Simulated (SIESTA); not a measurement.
A self-consistent single point of MoSi2 (I4mm, 3 atoms in the cell) with SIESTA.

Method: GGA PBE, numerical atomic orbitals DZP, PseudoDojo PBE standard norm-conserving potentials (rewritten from UPF to PSML) (SIESTA).

```
CELL_PARAMETERS angstrom
     -1.59698     1.59698     3.90537
      1.59698    -1.59698     3.90537
      1.59698     1.59698    -3.90537
ATOMIC_POSITIONS crystal
  Si 0.67140 0.67140 0.00000
  Si 0.33500 0.33500 0.00000
  Mo 0.00000 0.00000 0.00000
```

Reference input (self-consistent single point, DFT, GGA PBE, numerical atomic orbitals DZP, PseudoDojo PBE standard norm-conserving potentials (rewritten from UPF to PSML)): XC.functional = GGA; XC.authors = PBE; potentials = PseudoDojo PBE standard; PAO.BasisSize = DZP; PAO.EnergyShift = 0.005 Ry; MeshCutoff = 400 Ry; kgrid.MonkhorstPack = 7 7 7; OccupationFunction = MP; OccupationMPOrder = 0; ElectronicTemperature = 1160.45 K; MaxSCFIterations = 150; SCF.Mixer.Method = Pulay. This run's input differs from it in these lines:

```diff
@@ -29,9 +29,9 @@
 %block kgrid.MonkhorstPack
-    7   0   0  0.0
-    0   7   0  0.0
-    0   0   7  0.0
+   12   0   0  0.0
+    0  12   0  0.0
+    0   0  12  0.0
 %endblock kgrid.MonkhorstPack
 OccupationFunction           MP
-OccupationMPOrder            0
-ElectronicTemperature        1160.45 K
+OccupationMPOrder            1
+ElectronicTemperature        116.05 K
```

Log, with long lists cut:

```
        iscf     Eharris(eV)        E_KS(eV)     FreeEng(eV)     dDmax    Ef(eV) dHmax(eV)
   scf:    1    -2106.931690    -2138.097718    -2138.097737  0.649075 -4.152381 12.058152
   scf:    2    -2145.428525    -2143.087359    -2143.087368  0.244770 -4.866050  2.743924
   scf:    3    -2143.348323    -2143.289336    -2143.289354  0.078394 -5.090760  0.428029
   scf:    4    -2143.324683    -2143.312851    -2143.312868  0.099277 -5.116121  0.366733
   scf:    5    -2143.160738    -2143.265916    -2143.265919  0.057906 -5.360132  1.182389
   scf:    6    -2143.322473    -2143.316696    -2143.316709  0.036664 -5.183639  0.085595
   scf:    7    -2143.316949    -2143.316832    -2143.316845  0.000969 -5.187173  0.060863
   scf:    8    -2143.316975    -2143.316909    -2143.316922  0.000757 -5.190618  0.040881
   scf:    9    -2143.316990    -2143.316972    -2143.316984  0.001271 -5.196172  0.001349
   scf:   10    -2143.316972    -2143.316972    -2143.316985  0.000051 -5.196473  0.000497
SCF Convergence by DM+H criterion
max |DM_out - DM_in|         :     0.0000513252
max |H_out - H_in|      (eV) :     0.0004973937
SCF cycle converged after 10 iterations

Using DM_out to compute the final energy and forces

siesta: E_KS(eV) =            -2143.3170

siesta: E_KS - E_eggbox =     -2143.3170

siesta: Atomic forces (eV/Ang):
     1    0.000081    0.000081   -0.602589
     2   -0.000335   -0.000335    0.244208
     3   -0.000014   -0.000014    0.357632
   Tot   -0.000268   -0.000268   -0.000750
   Max    0.602589
   Res    0.247353    sqrt( Sum f_i^2 / 3N )
   Max    0.602589    constrained

Stress tensor Voigt[x,y,z,yz,xz,xy] (kbar):      -51.57      -51.57      -64.91        0.01        0.01        0.05
(Free)E + p*V (eV/cell)    -2141.9242
Target enthalpy (eV/cell)    -2143.3170

   [... lines left out ...]
siesta: FreeEng =     -2143.316985
   [... lines left out ...]
siesta:    -0.032185    0.000028    0.000007
siesta:     0.000028   -0.032185    0.000007
siesta:     0.000007    0.000007   -0.040511

siesta: Cell volume =         39.839967 Ang**3

siesta: Pressure (static):
siesta:                Solid            Molecule  Units
siesta:           0.00038076          0.00061032  Ry/Bohr**3
siesta:           0.03496021          0.05603709  eV/Ang**3
siesta:          56.01242921         89.78130901  kBar
```

The run converged in 10 iterations. Against the reference run the free energy rises by 1.1 meV/atom, the pressure moves little (5.58 to 5.60 GPa) and the largest force goes from 0.625 to 0.603 eV/Å.

The starting cell has typed, rounded lattice constants, without a prior relaxation at this level. Its lattice was rescaled by up to half a per cent. One atom was moved a little off its site on purpose. Spin polarisation is off. Values carry the incompleteness of an atom-centred basis. With a pressure of about 6 GPa the cell is away from its equilibrium volume at this level.

Cost on one core of a shared machine: roughly 2 min.
